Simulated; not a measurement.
What x(Sb) = 0.5, 8 atoms, Pmn2_1 does to HgTe

Base system: HgTe in the zinc blende structure (space group F-43m, No. 216; a = 6.5098 Å).

The other end (x = 1) is HgSb in the zinc blende structure (space group F-43m, No. 216; a hypothetical phase, not in the database extracts checked): 32.75 Å³/atom, gap zero; this end may not be an ambient phase.

The change: Sb replaces 50.0 % of the Te, ordered in a cell of 8 atoms (starting symmetry Pmn2_1) and fully relaxed.

Method: plane-wave PAW DFT at the PBEsol level (unnamed code 420 eV), no SOC. Γ-centred 11×5×7 mesh, Fermi–Dirac width 0.05 eV, for the changed cell.

```json
{
  "density": "8.06 g/cm³ (base 7.90 g/cm³)",
  "shortest_interatomic_distance": "2.736 Å (base 2.819 Å)",
  "band_gap": "zero (base zero)",
  "mixing_energy": "+0.01 eV/atom (to 0.01 eV only: unlike meshes or grids) (against an end that may be hypothetical)",
  "mean_first_shell_distances": "Te–Hg 2.829 Å (end compound 2.819 Å), Sb–Hg 2.764 Å (end compound 2.771 Å)"
}
```

Final structure:

```xyz
8
Lattice="4.4062 0.0000 0.0000 0.0000 9.1851 0.0000 0.0000 0.0000 6.6220" Properties=species:S:1:pos:R:3 pbc="T T T"
Sb     2.2031     5.7091     1.6522
Te     0.0000     8.0755     5.0439
Te     2.2031     1.1096     1.7329
Sb     0.0000     3.4760     4.9632
Hg     0.0000     5.7103     6.5768
Hg     2.2031     7.9072     3.2821
Hg     0.0000     1.2780     6.5931
Hg     2.2031     3.4748     3.2658
```

These are small ordered cells, not random alloys; other orderings at the same x differ. Spin-orbit coupling, missing from the scalar runs, can matter with Hg and Te. Whether these cells are dynamically stable was not tested. All final runs are without spin polarisation. An odd electron count without spin: HgSb. The zero gap of HgTe is a property of the material: zinc blende HgTe is a semimetal with an inverted band order.
